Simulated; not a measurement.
Data:

```
CELL_PARAMETERS angstrom
      0.00000     2.97325     2.97325
      2.97325     0.00000     2.97325
      2.97325     2.97325     0.00000
ATOMIC_POSITIONS crystal
  Zn 0.50000 0.50000 0.50000
  Te 0.25000 0.25000 0.25000
```

These are r2SCAN with spin-orbit coupling, rigid bands (plane waves, PAW) values and carry that method's errors. Condition of this run: hydrostatic pressure 5 GPa (the target of the relaxation). Cell: cell and atoms relaxed with r2SCAN, then loaded as said.

Q: What conductivity effective mass do dilute electrons have at 300 K?

A: 0.160 mₑ.

Q: What conductivity effective mass do dilute holes have at 300 K?

A: 0.42 mₑ.

Q: And the band gap?

A: 1.95 eV at this level; semilocal functionals usually fall short of the measured gap.

Rigid bands, one relaxation time for all states, no polarons.
